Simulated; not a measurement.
A run: NiS2 with a change (pressure 0.7 GPa); PBEsol, scalar-relativistic without spin-orbit coupling.

Input:

Input:
```yaml
crystal:
  lattice:
    - [5.514433864, 0, 0]
    - [0, 5.514433864, 0]
    - [0, 0, 5.514433864]
  atoms:
    - { symbol: Ni, position: [0.5, 0.5, 0] }
    - { symbol: Ni, position: [0.5, 0, 0.5] }
    - { symbol: Ni, position: [0, 0, 0] }
    - { symbol: Ni, position: [0, 0.5, 0.5] }
    - { symbol: S, position: [0.6096467691, 0.6096467691, 0.6096467691] }
    - { symbol: S, position: [0.3903532309, 0.3903532309, 0.3903532309] }
    - { symbol: S, position: [0.3903532309, 0.1096467691, 0.8903532309] }
    - { symbol: S, position: [0.6096467691, 0.8903532309, 0.1096467691] }
    - { symbol: S, position: [0.8903532309, 0.1096467691, 0.6096467691] }
    - { symbol: S, position: [0.1096467691, 0.8903532309, 0.3903532309] }
    - { symbol: S, position: [0.1096467691, 0.6096467691, 0.8903532309] }
    - { symbol: S, position: [0.8903532309, 0.3903532309, 0.1096467691] }
basis: { ecutwfc: 420, ecutrho_ratio: 4, xc_grid: 2, fft_grid_basis: typed }
kpoints: { mp_grid: { grid: [7, 7, 7] } }
hamiltonian:
  xc: pbesol
  dispersion: none
  pseudopotentials: { kind: paw }
scf: { occupations: { method: fermi_dirac, width: 0.05 } }
relax: { f_tol: 0.01, max_steps: 60, cell: { stress_tol: 0.02, p_target: 0.7 } }
output: { forces: true, stress: true }
checkpoint: { write: state.ck, write_every: 1000 }
```

Output (explanatory and most iteration lines left out):

```
Relaxation: its limit of steps is 60 (relax.max_steps)
Pseudopotential: Ni, paw, valence charge 18
Pseudopotential: S, paw, valence charge 6
Crystal: 12 atoms, lattice volume = 167.688 Å³
Basis set: ecut = 420 eV, 3239 PW (Γ), exchange–correlation on 80×80×80 points (8 copies of the dense FFT grid, shifted against one another)
Bands: 72, of which v1, the nominal top of the filled ones, is band 60 counted from 1 (59 counted from 0)
Symmetry: 24 space group operations
Space group: Pa-3 (ITA 205), of the structure as read, at distance tolerance 5.5e-5 Å
k-points: 24 of 343
Functional: x = pbesol(κ = 0.804, μ = 0.12345679012345678), c = pbesol(β = 0.046)
SCF iter   1: F=—  HF=-30303.539058 eV  |F-HF|=—  |Δ(HF+E_count)|=         —  Δρ=1.15e-2  dr2=1.16e-1  ethr=1.77e-3  ⟨swp⟩=6.9  Hψ=6885  notcnv=0  defer=18
SCF iter   2: F=—  HF=-30303.514579 eV  |F-HF|=—  |Δ(HF+E_count)|=   2.45e-2  Δρ=3.58e-3  dr2=1.38e-2  ethr=9.63e-5  ⟨swp⟩=2.1  Hψ=2983  notcnv=0  defer=87
SCF 1 converged in 7 iterations: F = -30303.510730 eV  dr2 = 3.85e-8
relax step   1: F+E_penalty+E_count = -30303.51072985 eV  Δ(F+E_penalty+E_count) = +0.000e0 eV  max|allowed force component| = 1.605e-3 eV/Å  Δτ_max = 0.0000 Å  P = +0.304 GPa  Ω = 167.688 Å³  (7 SCF iters, dr2 threshold 1.00e-7 eV, accepted)
[... steps on the carried basis left out ...]
relax step   4: F+E_penalty+E_count = -30303.50911367 eV  Δ(F+E_penalty+E_count) = +6.629e-5 eV  max|allowed force component| = 2.483e-3 eV/Å  Δτ_max = 0.0000 Å  P = +0.707 GPa  Ω = 167.165 Å³  stress off target by 7.05e-3 GPa  SCF on the basis re-selected at this cell (its energy is not comparable with the rows above)  (8 SCF iters)
SCF converged after 8 iterations
Free energy (F): -30303.509114 eV
Internal energy: -30303.438304 eV  (E = F + TS)
E sigma→0 (E₀):  -30303.473709 eV
Entropy (-TS):   -0.070809 eV (-5.901 meV/atom)
Fermi energy:    12.387816 eV
--- Forces (eV/Å), atoms counted from 1 ---
  atom   1  Ni    -0.00000000     0.00000000     0.00000000
  atom   2  Ni     0.00000000     0.00000000    -0.00000000
  atom   3  Ni    -0.00000000     0.00000000    -0.00000000
  atom   4  Ni     0.00000000     0.00000000     0.00000000
  atom   5  S      0.00248327     0.00248327     0.00248327
  atom   6  S     -0.00248327    -0.00248327    -0.00248327
  atom   7  S     -0.00248327     0.00248327    -0.00248327
  atom   8  S      0.00248327    -0.00248327     0.00248327
  atom   9  S     -0.00248327     0.00248327     0.00248327
  atom  10  S      0.00248327    -0.00248327    -0.00248327
  atom  11  S      0.00248327     0.00248327    -0.00248327
  atom  12  S     -0.00248327    -0.00248327     0.00248327
--- Stress (GPa, compression-positive) ---
        0.707049       0.000000      -0.000000
        0.000000       0.707049       0.000000
       -0.000000       0.000000       0.707049
  P = ⅓ Tr σ = 0.7070 GPa (7.070 kbar)
--- Relaxed structure (3 steps of the walk, 3 accepted, 1 SCFs on fresh bases) ---
  cell:  # Å, volume = 167.1647 Å³
    - [5.508687673311404, -7.575324447923127e-33, 0.0]
    - [-7.575324447923127e-33, 5.508687673311404, 0.0]
    - [6.419766481290786e-35, 0.0, 5.508687673311404]
  atoms:
    - { symbol: Ni, position: [0.5, 0.5, -4.096076916902282e-22] }
    - { symbol: Ni, position: [0.5, 1.6384307667609101e-21, 0.5] }
    - { symbol: Ni, position: [-4.0960769169021257e-22, 1.6384307667609084e-21, -4.0960769169022273e-22] }
    - { symbol: Ni, position: [-4.0960769169021836e-22, 0.5, 0.5] }
    - { symbol: S, position: [0.6097242993215014, 0.6097242993215014, 0.6097242993215014] }
    - { symbol: S, position: [0.39027570067849876, 0.39027570067849876, 0.39027570067849876] }
    - { symbol: S, position: [0.39027570067849876, 0.10972429932150132, 0.8902757006784986] }
    - { symbol: S, position: [0.6097242993215014, 0.8902757006784986, 0.10972429932150132] }
    - { symbol: S, position: [0.8902757006784986, 0.10972429932150132, 0.6097242993215014] }
    - { symbol: S, position: [0.10972429932150132, 0.8902757006784986, 0.39027570067849876] }
    - { symbol: S, position: [0.10972429932150132, 0.6097242993215014, 0.8902757006784986] }
    - { symbol: S, position: [0.8902757006784986, 0.39027570067849876, 0.10972429932150132] }
```

Load acts through the strain it causes; cell and atoms are relaxed under it. Stability against distortions was not tested. All final runs are without spin polarisation: ferromagnetic starting moments vanished in the unloaded cell under PBEsol, and antiferromagnetic order was not tried. Real NiS$_{2}$ is an antiferromagnetic insulator at low temperature and ambient pressure, so the non-magnetic metal computed here is not its true ground state. The cell was made from NiS$_{2}$ (space group Pa-3, No. 205; computed as non-magnetic) by this change: pressure 0.7 GPa.
